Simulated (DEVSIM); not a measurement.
Structure: TiN/Ta2O5/n-Ge capacitor, at 400 K.

```csv
layer (left to right),material,thickness (nm),Nd (cm⁻³)
1,Ta2O5,4.40,-
2,Ge,16000,1.4e15
```

Metal gate on the left, work function 4.7 eV. Fixed charge at the semiconductor interface -2e10 cm⁻² (in units of +e); no interface traps.

This is a model device: material constants are rounded textbook-type values typed into the input, and sizes, dopings and lifetimes were drawn at random. Values at 300 K; Nc and Nv go as T^1.5, mobilities as T to minus their exponent, the gap by Varshni's rule with the affinity fixed.

| parameter | Ta2O5 | Ge |
|---|---|---|
| gap (eV) | 4.4 | 0.664 |
| affinity (eV) | 3.3 | 4 |
| permittivity | 24 | 16 |
| Nc (cm⁻³) | - | 1.04e19 |
| Nv (cm⁻³) | - | 6e18 |
| Varshni α (eV/K) | - | 0.000477 |
| Varshni β (K) | - | 235 |

Simulated with DEVSIM: 1D Poisson equation in equilibrium, Boltzmann statistics, complete ionisation; no quantum confinement or tunnelling. Metal contacts follow the ideal Schottky-Mott rule: no Fermi-level pinning, no interface dipoles.

The interface trap density was swept, all else fixed.

```tsv
interface trap density (cm^-2 eV^-1)	minimum of the low-frequency capacitance (μF/cm²)	threshold voltage (band bending 2φF) (V)
0	0.140	0.36
1e10	0.142	0.36
1e11	0.155	0.36
3e11	0.184	0.36
1e12	0.284	0.36
2e12	0.420	0.35
```

From the first row to the last the minimum of the low-frequency capacitance goes from 0.140 to 0.420. From the first row to the last the threshold voltage (band bending 2φF) goes from 0.36 to 0.35.
